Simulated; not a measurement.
Structure of liquid or glassy (it is in mid-quench) hafnia (Hf18O36) (periodic cell): The frame is taken from the quench, at a set temperature of 2392 K (mean kinetic temperature of the ramp that ends there 2720 K), run with the CHGNet potential and a short-range wall. O atoms were pushed apart under 1.9 Å during the dynamics, to hinder bonds among them. The volume is set by the preparation, not predicted. It is a model cell: composition and starting density were chosen by hand, and all elements were melted together. The stretch lasted under a few ps.

```yaml
crystal:
  lattice:
    - [8.99556, 0.00000, 0.00000]
    - [0.00000, 8.99556, 0.00000]
    - [0.00000, 0.00000, 8.99556]
  atoms:
    - { symbol: Hf, position: [0.55189, 0.46408, 0.55675] }
    - { symbol: Hf, position: [0.76230, 0.66988, 0.93022] }
    - { symbol: Hf, position: [0.82600, 0.21931, 0.83020] }
    - { symbol: Hf, position: [0.54439, 0.98467, 0.00530] }
    - { symbol: Hf, position: [0.97036, 0.90791, 0.05293] }
    - { symbol: Hf, position: [0.07846, 0.24185, 0.13368] }
    - { symbol: Hf, position: [0.20537, 0.09055, 0.72514] }
    - { symbol: Hf, position: [0.08042, 0.56091, 0.96490] }
    - { symbol: Hf, position: [0.70799, 0.34606, 0.17938] }
    - { symbol: Hf, position: [0.45919, 0.32453, 0.84698] }
    - { symbol: Hf, position: [0.42084, 0.53955, 0.13856] }
    - { symbol: Hf, position: [0.21773, 0.86188, 0.37740] }
    - { symbol: Hf, position: [0.31143, 0.76211, 0.83378] }
    - { symbol: Hf, position: [0.59440, 0.95593, 0.41022] }
    - { symbol: Hf, position: [0.17960, 0.50213, 0.57425] }
    - { symbol: Hf, position: [0.94488, 0.21096, 0.49071] }
    - { symbol: Hf, position: [0.40640, 0.23373, 0.34453] }
    - { symbol: Hf, position: [0.86724, 0.76789, 0.54526] }
    - { symbol: O, position: [0.02489, 0.93973, 0.25611] }
    - { symbol: O, position: [0.48360, 0.30707, 0.08575] }
    - { symbol: O, position: [0.28599, 0.69203, 0.25699] }
    - { symbol: O, position: [0.23205, 0.36480, 0.37277] }
    - { symbol: O, position: [0.07882, 0.71649, 0.48822] }
    - { symbol: O, position: [0.91216, 0.68405, 0.06256] }
    - { symbol: O, position: [0.37561, 0.03533, 0.87679] }
    - { symbol: O, position: [0.53594, 0.83865, 0.84097] }
    - { symbol: O, position: [0.79528, 0.00593, 0.51838] }
    - { symbol: O, position: [0.63238, 0.15799, 0.30995] }
    - { symbol: O, position: [0.27511, 0.31421, 0.71172] }
    - { symbol: O, position: [0.63343, 0.49677, 0.79129] }
    - { symbol: O, position: [0.16473, 0.80569, 0.00009] }
    - { symbol: O, position: [0.61632, 0.18007, 0.89280] }
    - { symbol: O, position: [0.63993, 0.58559, 0.09750] }
    - { symbol: O, position: [0.70718, 0.68589, 0.43840] }
    - { symbol: O, position: [0.05658, 0.10571, 0.95518] }
    - { symbol: O, position: [0.81938, 0.75940, 0.75759] }
    - { symbol: O, position: [0.22028, 0.89706, 0.70444] }
    - { symbol: O, position: [0.48268, 0.24315, 0.54171] }
    - { symbol: O, position: [0.74364, 0.28445, 0.62217] }
    - { symbol: O, position: [0.36582, 0.54112, 0.91374] }
    - { symbol: O, position: [0.25763, 0.11463, 0.22529] }
    - { symbol: O, position: [0.51670, 0.44185, 0.32211] }
    - { symbol: O, position: [0.39398, 0.60987, 0.59874] }
    - { symbol: O, position: [0.40684, 0.95253, 0.50155] }
    - { symbol: O, position: [0.13862, 0.62292, 0.75951] }
    - { symbol: O, position: [0.93106, 0.31409, 0.29954] }
    - { symbol: O, position: [0.48149, 0.87645, 0.22632] }
    - { symbol: O, position: [0.84857, 0.20981, 0.08220] }
    - { symbol: O, position: [0.91279, 0.44604, 0.86651] }
    - { symbol: O, position: [0.16673, 0.10201, 0.49730] }
    - { symbol: O, position: [0.97965, 0.42978, 0.54186] }
    - { symbol: O, position: [0.97992, 0.12940, 0.69582] }
    - { symbol: O, position: [0.76257, 0.92028, 0.99439] }
    - { symbol: O, position: [0.21265, 0.41605, 0.10368] }
```

Method: PBE, scalar-relativistic without spin-orbit coupling (plane waves to 420 eV, PAW). Sampling: the zone centre alone; Fermi-Dirac width 0.1 eV; no spin polarisation.

**Question.** What static pressure (without the ions' kinetic part) does the frame have on this sampling and cutoff?

**Answer.** 2.59 GPa

**Question.** Give the DFT forces beside those of the CHGNet potential, and the mean absolute difference of the components.

**Answer.** 
| atom | Fx | Fy | Fz | Fx CHGNet | Fy CHGNet | Fz CHGNet |
|---|---|---|---|---|---|---|
| Hf1 | 2.92 | 0.79 | -0.19 | 2.49 | 0.39 | 0.38 |
| Hf2 | -8.52 | -2.33 | -3.32 | -7.81 | -2.27 | -3.19 |
| Hf3 | 1.32 | 2.14 | -2.07 | 1.38 | 2.47 | -1.90 |
| Hf4 | -0.70 | -0.63 | 0.72 | -0.45 | -0.99 | 0.44 |
| Hf5 | 2.87 | 1.82 | 0.96 | 2.46 | 1.86 | 0.81 |
| Hf6 | 2.78 | -1.56 | 3.33 | 2.30 | -1.25 | 3.24 |
| Hf7 | -1.90 | 5.52 | -0.18 | -1.73 | 5.35 | -0.03 |
| Hf8 | 1.63 | -0.27 | -0.34 | 1.02 | -0.48 | -0.28 |
| Hf9 | -0.14 | -1.21 | 1.58 | -0.38 | -0.62 | 1.52 |
| Hf10 | -0.60 | 1.85 | 0.89 | -0.10 | 2.48 | 0.38 |
| Hf11 | -1.99 | 1.80 | 1.75 | -1.81 | 1.56 | 1.13 |
| Hf12 | 0.78 | 1.61 | -0.69 | 0.49 | 1.54 | -0.73 |
| Hf13 | 2.82 | 0.40 | -0.57 | 3.02 | 0.33 | -0.17 |
| Hf14 | 0.84 | -1.64 | -1.40 | 0.57 | -0.78 | -1.18 |
| Hf15 | -0.30 | -1.12 | -2.55 | -0.37 | -1.02 | -2.01 |
| Hf16 | -0.67 | -0.41 | 1.47 | -0.56 | -0.51 | 1.15 |
| Hf17 | -4.16 | -0.62 | -1.42 | -3.08 | -0.59 | -1.60 |
| Hf18 | 0.65 | 2.32 | 0.50 | 0.30 | 1.94 | 0.89 |
| O19 | -0.36 | -0.21 | 0.51 | -0.21 | -0.24 | 0.62 |
| O20 | 0.51 | 1.05 | -0.13 | 0.61 | 0.87 | 0.03 |
| O21 | 0.23 | -1.25 | -0.45 | 0.26 | -1.05 | -0.13 |
| O22 | 0.41 | 1.87 | 1.87 | 0.28 | 1.75 | 2.12 |
| O23 | 0.42 | 0.24 | -0.34 | 0.33 | 0.16 | -0.38 |
| O24 | 5.08 | -0.71 | 3.31 | 5.33 | -0.82 | 3.28 |
| O25 | -1.41 | 2.67 | 0.67 | -1.79 | 2.69 | 0.70 |
| O26 | 0.00 | -2.57 | 1.70 | -0.22 | -2.51 | 1.57 |
| O27 | 0.39 | -2.98 | -0.86 | 0.38 | -2.90 | -0.87 |
| O28 | 0.43 | 0.72 | -1.67 | -0.04 | 0.36 | -1.73 |
| O29 | 0.14 | 1.34 | 1.28 | 0.21 | 1.56 | 0.95 |
| O30 | -2.26 | -1.82 | -0.71 | -2.14 | -1.77 | -0.88 |
| O31 | 0.38 | -1.89 | -1.08 | 0.10 | -1.96 | -1.30 |
| O32 | 1.40 | -1.44 | -0.21 | 1.51 | -1.40 | -0.35 |
| O33 | -0.69 | -2.25 | 1.18 | -1.11 | -2.28 | 1.19 |
| O34 | -1.08 | -0.08 | 0.45 | -0.98 | 0.13 | 0.53 |
| O35 | 0.49 | -0.43 | -0.49 | 0.66 | -0.45 | -0.50 |
| O36 | 2.27 | 1.40 | -4.07 | 2.52 | 1.23 | -4.63 |
| O37 | -1.29 | -6.07 | -2.58 | -1.29 | -5.93 | -2.38 |
| O38 | 0.53 | 2.20 | 2.72 | 0.27 | 2.02 | 2.64 |
| O39 | 1.17 | -0.08 | 0.80 | 0.98 | 0.08 | 1.00 |
| O40 | 0.09 | 0.41 | 0.97 | 0.00 | 0.05 | 0.90 |
| O41 | -0.99 | -0.25 | -1.55 | -1.02 | -0.34 | -1.42 |
| O42 | 1.80 | 0.05 | 1.29 | 1.41 | -0.06 | 1.18 |
| O43 | 0.07 | -0.86 | -0.09 | -0.12 | -1.09 | -0.13 |
| O44 | -0.54 | -0.13 | -0.33 | -0.19 | -0.27 | -0.29 |
| O45 | -0.61 | -0.50 | 1.62 | -0.55 | -0.61 | 1.70 |
| O46 | -1.06 | 0.82 | -2.27 | -1.04 | 0.42 | -2.70 |
| O47 | 2.35 | 1.92 | -1.67 | 2.22 | 1.76 | -1.81 |
| O48 | -1.66 | 0.58 | -2.02 | -1.40 | 0.45 | -2.09 |
| O49 | 0.73 | -0.26 | 2.20 | 0.90 | -0.24 | 2.23 |
| O50 | -1.24 | -0.05 | 0.14 | -1.22 | 0.13 | -0.03 |
| O51 | 0.67 | -0.12 | 1.13 | 0.89 | -0.05 | 1.31 |
| O52 | -0.23 | -0.12 | 2.12 | -0.06 | 0.12 | 2.48 |
| O53 | -0.85 | -0.28 | 0.21 | -0.75 | -0.25 | 0.44 |
| O54 | -2.91 | 0.62 | -2.11 | -2.47 | 1.01 | -2.09 |
(forces in eV/Å)
Mean absolute difference 0.204 eV/Å against an r.m.s. DFT component of 1.78 eV/Å.
